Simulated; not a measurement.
An input (DFT with PBE, PAW potentials and a 420 eV plane-wave cutoff, no spin-orbit coupling):

Input:
```yaml
crystal:
  lattice:
    - [1.9921669274, 1.1838783305, 6.6816739886]
    - [-1.9921669274, 1.1838783305, 6.6816739886]
    - [0, -2.367756661, 6.6816739886]
  atoms:
    - { symbol: Y, position: [0, 0, 0] }
    - { symbol: Na, position: [0.5, 0.5, 0.5] }
    - { symbol: S, position: [0.2578674821, 0.2578674821, 0.2578674821] }
    - { symbol: S, position: [0.7421325179, 0.7421325179, 0.7421325179] }
basis: { ecutwfc: 420, ecutrho_ratio: 4, xc_grid: 2, fft_grid_basis: typed }
kpoints: { mp_grid: { grid: [10, 10, 10] } }
hamiltonian:
  xc: pbe
  dispersion: none
  pseudopotentials: { kind: paw }
scf: { occupations: { method: fermi_dirac, width: 0.05 }, convergence: { dr2_threshold: 0.0000000004 } }
relax: { f_tol: 0.005, max_steps: 50 }
output: { forces: true, stress: true }
checkpoint: { write: state.ck, write_every: 1000 }
```

Task: Which symmetry and how many k-points will the program report, and about how many plane waves at Γ?

Result: Space group C2/m (ITA 12) with 4 operations, k-points 282 of 1000, and 1853 plane waves at Γ.

Task: And the final pressure?

Result: -1.39 GPa (compression positive).

The cells carry an imposed strain or load. No phonon test of stability was made. The cell was made from NaYS$_{2}$ (space group R-3m, No. 166; a model cell) by this change: uniaxial strain ε_yy = +2.93 %.
